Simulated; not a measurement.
Step 1 of the relaxation of Rh vacancy + N interstitial in fcc Rh, charge 0: positions (Å) and forces (eV/Å). Computed with PBE, PAW (plane waves to 420 eV). 6×6×6 shifted k-points, no spin polarisation. The relaxation began from host sites. No random moves were made, so the site's symmetry is held. Other starts of this defect can end lower.

```
32
Lattice="7.6600 0.0000 0.0000 0.0000 7.6600 0.0000 0.0000 0.0000 7.6600" Properties=species:S:1:pos:R:3:forces:R:3 pbc="T T T"
Rh     0.0000     1.9150     1.9150   -0.4400    0.2105    0.2105
Rh     1.9150     0.0000     1.9150   -0.4526    0.0000    0.8171
Rh     1.9150     1.9150     0.0000   -0.4526    0.8171    0.0000
Rh     0.0000     0.0000     3.8300   -0.2177    0.0000    0.0000
Rh     0.0000     1.9150     5.7450   -0.4400    0.2105   -0.2105
Rh     1.9150     0.0000     5.7450   -0.4526    0.0000   -0.8171
Rh     1.9150     1.9150     3.8300    0.0620   -0.0433    0.0000
Rh     0.0000     3.8300     0.0000   -0.2177    0.0000    0.0000
Rh     0.0000     5.7450     1.9150   -0.4400   -0.2105    0.2105
Rh     1.9150     3.8300     1.9150    0.0620    0.0000   -0.0433
Rh     1.9150     5.7450     0.0000   -0.4526   -0.8171    0.0000
Rh     0.0000     3.8300     3.8300   -0.0010    0.0000    0.0000
Rh     0.0000     5.7450     5.7450   -0.4400   -0.2105   -0.2105
Rh     1.9150     3.8300     5.7450    0.0620    0.0000    0.0433
Rh     1.9150     5.7450     3.8300    0.0620    0.0433    0.0000
Rh     3.8300     0.0000     0.0000    1.0664    0.0000    0.0000
Rh     3.8300     1.9150     1.9150    0.4512    0.3030    0.3030
Rh     5.7450     0.0000     1.9150    0.1126    0.0000   -0.1929
Rh     5.7450     1.9150     0.0000    0.1126   -0.1929    0.0000
Rh     3.8300     0.0000     3.8300    0.0997    0.0000    0.0000
Rh     3.8300     1.9150     5.7450    0.4512    0.3030   -0.3030
Rh     5.7450     0.0000     5.7450    0.1126    0.0000    0.1929
Rh     5.7450     1.9150     3.8300   -0.0122   -0.0392    0.0000
Rh     3.8300     3.8300     0.0000    0.0997    0.0000    0.0000
Rh     3.8300     5.7450     1.9150    0.4512   -0.3030    0.3030
Rh     5.7450     3.8300     1.9150   -0.0122    0.0000   -0.0392
Rh     5.7450     5.7450     0.0000    0.1126    0.1929    0.0000
Rh     3.8300     3.8300     3.8300    0.0416    0.0000    0.0000
Rh     3.8300     5.7450     5.7450    0.4512   -0.3030   -0.3030
Rh     5.7450     3.8300     5.7450   -0.0122    0.0000    0.0392
Rh     5.7450     5.7450     3.8300   -0.0122    0.0392    0.0000
N      1.4362     0.0000     0.0000    0.2451    0.0000    0.0000
```

The cell's energy here lies 0.59 eV above the relaxed end, reached after 8 steps.
